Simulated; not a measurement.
Start of a relaxation of polar orthorhombic HfO2 with Y and F, 48 sites, prepared with a machine-learned potential:

```yaml
crystal:
  lattice:
    - [10.58774, 0.00000, 0.00000]
    - [0.00000, 10.13816, 0.00000]
    - [0.00000, 0.00000, 5.10122]
  atoms:
    - { symbol: Y, position: [0.26556, 0.36347, 0.26642] }
    - { symbol: Hf, position: [0.26807, 0.86969, 0.25870] }
    - { symbol: Hf, position: [0.76718, 0.36628, 0.25981] }
    - { symbol: Hf, position: [0.76303, 0.87034, 0.26519] }
    - { symbol: Hf, position: [0.48318, 0.36678, 0.76491] }
    - { symbol: Hf, position: [0.48413, 0.86822, 0.76246] }
    - { symbol: Hf, position: [0.98410, 0.36460, 0.75520] }
    - { symbol: Hf, position: [0.98086, 0.86949, 0.76602] }
    - { symbol: Hf, position: [0.23392, 0.13183, 0.76401] }
    - { symbol: Hf, position: [0.23630, 0.64260, 0.74057] }
    - { symbol: Hf, position: [0.73184, 0.13522, 0.75950] }
    - { symbol: Hf, position: [0.73260, 0.63207, 0.76159] }
    - { symbol: Hf, position: [0.01500, 0.13283, 0.26474] }
    - { symbol: Hf, position: [0.00643, 0.63972, 0.26495] }
    - { symbol: Hf, position: [0.51599, 0.13511, 0.25891] }
    - { symbol: Hf, position: [0.51964, 0.63234, 0.26136] }
    - { symbol: O, position: [0.43999, 0.47064, 0.11258] }
    - { symbol: O, position: [0.43481, 0.96402, 0.11868] }
    - { symbol: O, position: [0.93995, 0.46825, 0.11306] }
    - { symbol: O, position: [0.93128, 0.96669, 0.11643] }
    - { symbol: O, position: [0.31873, 0.47000, 0.65061] }
    - { symbol: O, position: [0.31664, 0.96374, 0.61616] }
    - { symbol: O, position: [0.82090, 0.46878, 0.61121] }
    - { symbol: O, position: [0.81673, 0.96862, 0.61459] }
    - { symbol: O, position: [0.06835, 0.02676, 0.61153] }
    - { symbol: O, position: [0.07223, 0.53042, 0.60138] }
    - { symbol: O, position: [0.56866, 0.03109, 0.61278] }
    - { symbol: O, position: [0.57102, 0.53167, 0.61054] }
    - { symbol: O, position: [0.18190, 0.03137, 0.11345] }
    - { symbol: F, position: [0.18247, 0.54706, 0.11097] }
    - { symbol: O, position: [0.68167, 0.03312, 0.11116] }
    - { symbol: O, position: [0.68752, 0.53401, 0.11415] }
    - { symbol: O, position: [0.12733, 0.25967, 0.52258] }
    - { symbol: O, position: [0.13472, 0.76796, 0.49352] }
    - { symbol: O, position: [0.63562, 0.26813, 0.50670] }
    - { symbol: O, position: [0.63544, 0.76810, 0.50987] }
    - { symbol: O, position: [0.11011, 0.26265, 0.00874] }
    - { symbol: O, position: [0.11037, 0.76288, 0.99803] }
    - { symbol: O, position: [0.61738, 0.26934, 0.00890] }
    - { symbol: O, position: [0.61275, 0.76623, 0.00771] }
    - { symbol: O, position: [0.37292, 0.22166, 0.00266] }
    - { symbol: O, position: [0.36055, 0.73379, 0.00441] }
    - { symbol: O, position: [0.86332, 0.23440, 0.00674] }
    - { symbol: O, position: [0.86052, 0.73408, 0.01670] }
    - { symbol: O, position: [0.38708, 0.22804, 0.51495] }
    - { symbol: O, position: [0.38530, 0.73158, 0.50478] }
    - { symbol: O, position: [0.88233, 0.23128, 0.50705] }
    - { symbol: O, position: [0.88358, 0.73338, 0.51705] }
```

All values below come from PBE (plane waves to 420 eV, PAW). No spin–orbit coupling. Its k-point mesh 2×2×4, Fermi–Dirac width 0.01 eV.

Held fixed: nothing of the cell; free forces relaxed under 0.03 eV/Å.

Question: What does it relax into, and how much energy is released?

Answer: The energy falls by 0.118 eV, and the end has space group P1.

```yaml
crystal:
  lattice:
    - [10.62965, -0.01639, 0.00749]
    - [-0.01569, 10.17692, -0.04154]
    - [0.00361, -0.02090, 5.12875]
  atoms:
    - { symbol: Y, position: [0.26666, 0.36187, 0.26988] }
    - { symbol: Hf, position: [0.26726, 0.86944, 0.25605] }
    - { symbol: Hf, position: [0.76702, 0.36700, 0.25879] }
    - { symbol: Hf, position: [0.76206, 0.87078, 0.26270] }
    - { symbol: Hf, position: [0.48305, 0.36738, 0.76555] }
    - { symbol: Hf, position: [0.48428, 0.86801, 0.76095] }
    - { symbol: Hf, position: [0.98511, 0.36495, 0.75468] }
    - { symbol: Hf, position: [0.98162, 0.87019, 0.76471] }
    - { symbol: Hf, position: [0.23380, 0.13183, 0.76293] }
    - { symbol: Hf, position: [0.23609, 0.64199, 0.73943] }
    - { symbol: Hf, position: [0.73203, 0.13518, 0.75793] }
    - { symbol: Hf, position: [0.73251, 0.63209, 0.76100] }
    - { symbol: Hf, position: [0.01551, 0.13339, 0.26183] }
    - { symbol: Hf, position: [0.00577, 0.64013, 0.26409] }
    - { symbol: Hf, position: [0.51564, 0.13547, 0.25779] }
    - { symbol: Hf, position: [0.51911, 0.63141, 0.26113] }
    - { symbol: O, position: [0.43958, 0.46891, 0.11694] }
    - { symbol: O, position: [0.43391, 0.96420, 0.11926] }
    - { symbol: O, position: [0.93863, 0.46878, 0.11080] }
    - { symbol: O, position: [0.93065, 0.96673, 0.11618] }
    - { symbol: O, position: [0.32034, 0.47040, 0.64858] }
    - { symbol: O, position: [0.31692, 0.96359, 0.61682] }
    - { symbol: O, position: [0.82125, 0.46879, 0.61115] }
    - { symbol: O, position: [0.81667, 0.96825, 0.61550] }
    - { symbol: O, position: [0.06800, 0.02761, 0.61092] }
    - { symbol: O, position: [0.07300, 0.53031, 0.59963] }
    - { symbol: O, position: [0.56789, 0.03220, 0.61454] }
    - { symbol: O, position: [0.57085, 0.53259, 0.61353] }
    - { symbol: O, position: [0.18138, 0.03127, 0.11318] }
    - { symbol: F, position: [0.18201, 0.54340, 0.10660] }
    - { symbol: O, position: [0.68152, 0.03402, 0.11234] }
    - { symbol: O, position: [0.68726, 0.53438, 0.11550] }
    - { symbol: O, position: [0.12909, 0.25979, 0.52204] }
    - { symbol: O, position: [0.13497, 0.76762, 0.49361] }
    - { symbol: O, position: [0.63641, 0.26849, 0.50753] }
    - { symbol: O, position: [0.63626, 0.76878, 0.51272] }
    - { symbol: O, position: [0.11035, 0.26353, 0.00800] }
    - { symbol: O, position: [0.10982, 0.76306, 0.99857] }
    - { symbol: O, position: [0.61692, 0.27004, 0.01018] }
    - { symbol: O, position: [0.61198, 0.76732, 0.01053] }
    - { symbol: O, position: [0.37215, 0.22169, 0.00484] }
    - { symbol: O, position: [0.36018, 0.73236, 0.00590] }
    - { symbol: O, position: [0.86362, 0.23361, 0.00704] }
    - { symbol: O, position: [0.85994, 0.73367, 0.01682] }
    - { symbol: O, position: [0.38758, 0.22822, 0.51669] }
    - { symbol: O, position: [0.38544, 0.73058, 0.50545] }
    - { symbol: O, position: [0.88349, 0.23142, 0.50668] }
    - { symbol: O, position: [0.88442, 0.73330, 0.51652] }
```
